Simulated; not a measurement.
Start of a relaxation of (CdSe)15/(CdTe)3 zinc blende (111) superlattice on CdSe (CdSe held in this type, which need not be the stable form):

```
CELL_PARAMETERS angstrom
      4.38128     0.00000     0.00000
     -2.19064     3.79430     0.00000
      0.00000     0.00000    65.59422
ATOMIC_POSITIONS crystal
  Cd 0.00000 0.00000 0.00000
  Se 0.00000 0.00000 0.04090
  Cd 0.33333 0.66667 0.05454
  Se 0.33333 0.66667 0.09544
  Cd 0.66667 0.33333 0.10907
  Se 0.66667 0.33333 0.14997
  Cd 0.00000 0.00000 0.16361
  Se 0.00000 0.00000 0.20451
  Cd 0.33333 0.66667 0.21814
  Se 0.33333 0.66667 0.25904
  Cd 0.66667 0.33333 0.27268
  Se 0.66667 0.33333 0.31358
  Cd 0.00000 0.00000 0.32721
  Se 0.00000 0.00000 0.36811
  Cd 0.33333 0.66667 0.38175
  Se 0.33333 0.66667 0.42265
  Cd 0.66667 0.33333 0.43628
  Se 0.66667 0.33333 0.47718
  Cd 0.00000 0.00000 0.49082
  Se 0.00000 0.00000 0.53172
  Cd 0.33333 0.66667 0.54535
  Se 0.33333 0.66667 0.58626
  Cd 0.66667 0.33333 0.59989
  Se 0.66667 0.33333 0.64079
  Cd 0.00000 0.00000 0.65442
  Se 0.00000 0.00000 0.69533
  Cd 0.33333 0.66667 0.70896
  Se 0.33333 0.66667 0.74986
  Cd 0.66667 0.33333 0.76350
  Se 0.66667 0.33333 0.80440
  Cd 0.00000 0.00000 0.81803
  Te 0.00000 0.00000 0.86352
  Cd 0.33333 0.66667 0.87869
  Te 0.33333 0.66667 0.92418
  Cd 0.66667 0.33333 0.93934
  Te 0.66667 0.33333 0.98484
```

These are PBE (plane waves to 420 eV, PAW) values and carry that method's errors. No spin–orbit coupling. Its k-point mesh 6×6×1, Fermi–Dirac width 0.01 eV.

Held fixed: cell quantities a, b, angles; free forces relaxed under 0.02 eV/Å.

Task: What does it relax into, and how much energy is released?

Result: The energy falls by 0.237 eV, and the end has space group P3m1, which the start had and the run cannot lower.

```
CELL_PARAMETERS angstrom
      4.38128     0.00000     0.00000
     -2.19064     3.79430     0.00000
      0.00000     0.00000    65.73144
ATOMIC_POSITIONS crystal
  Cd 0.00000 0.00000 0.00133
  Se 0.00000 0.00000 0.04173
  Cd 0.33333 0.66667 0.05554
  Se 0.33333 0.66667 0.09618
  Cd 0.66667 0.33333 0.10996
  Se 0.66667 0.33333 0.15062
  Cd 0.00000 0.00000 0.16435
  Se 0.00000 0.00000 0.20505
  Cd 0.33333 0.66667 0.21875
  Se 0.33333 0.66667 0.25948
  Cd 0.66667 0.33333 0.27316
  Se 0.66667 0.33333 0.31392
  Cd 0.00000 0.00000 0.32758
  Se 0.00000 0.00000 0.36836
  Cd 0.33333 0.66667 0.38200
  Se 0.33333 0.66667 0.42281
  Cd 0.66667 0.33333 0.43642
  Se 0.66667 0.33333 0.47725
  Cd 0.00000 0.00000 0.49083
  Se 0.00000 0.00000 0.53168
  Cd 0.33333 0.66667 0.54524
  Se 0.33333 0.66667 0.58610
  Cd 0.66667 0.33333 0.59964
  Se 0.66667 0.33333 0.64052
  Cd 0.00000 0.00000 0.65404
  Se 0.00000 0.00000 0.69494
  Cd 0.33333 0.66667 0.70843
  Se 0.33333 0.66667 0.74936
  Cd 0.66667 0.33333 0.76281
  Se 0.66667 0.33333 0.80379
  Cd 0.00000 0.00000 0.81733
  Te 0.00000 0.00000 0.86093
  Cd 0.33333 0.66667 0.87893
  Te 0.33333 0.66667 0.92208
  Cd 0.66667 0.33333 0.94020
  Te 0.66667 0.33333 0.98322
```
